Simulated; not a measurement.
**As on the Si site + 1 H (silicon host)**

Computed with PBE, PAW (plane waves to 420 eV). Details: 64-site cell; 2×2×2 shifted k-points; start: the Si site; H antibonding at the neighbour; energies good to tenths of an eV.

Neighbours after relaxation, in Å: of the As atom: Si 2.43, Si 2.43, Si 2.43, Si 2.84; of the H atom: Si 1.58, Si 2.46, Si 2.46, Si 2.46.

Formation energies E_f are those of the neutral cell. Chemical conditions: impurity bounded by its compound with the host (Δμ(Si) = 0.00 eV, Δμ(As) = -0.13 eV, Δμ(H) = 0.00 eV, bounded by SiAs2 (Pbam); H taken from its element, since no compound that bounds it was computed at this level; only phases computed here count, gases as isolated molecules at 0 K). Reference phases: As: rhombohedral As, H: H2 molecule in a box, Si: silicon.

```tsv
charge	moment (μB)	point group	largest move off a lattice site (Å)	E_f, impurity bounded by its compound with the host (eV)
0	not spin-polarised	C3v	0.63	1.01
```

Point groups are those of the whole cell at tolerances of 0.03 and 0.1 Å ("near" where only the looser one holds); none is given for unsettled states.

No other site or start that was run ended lower by more than 0.1 eV.
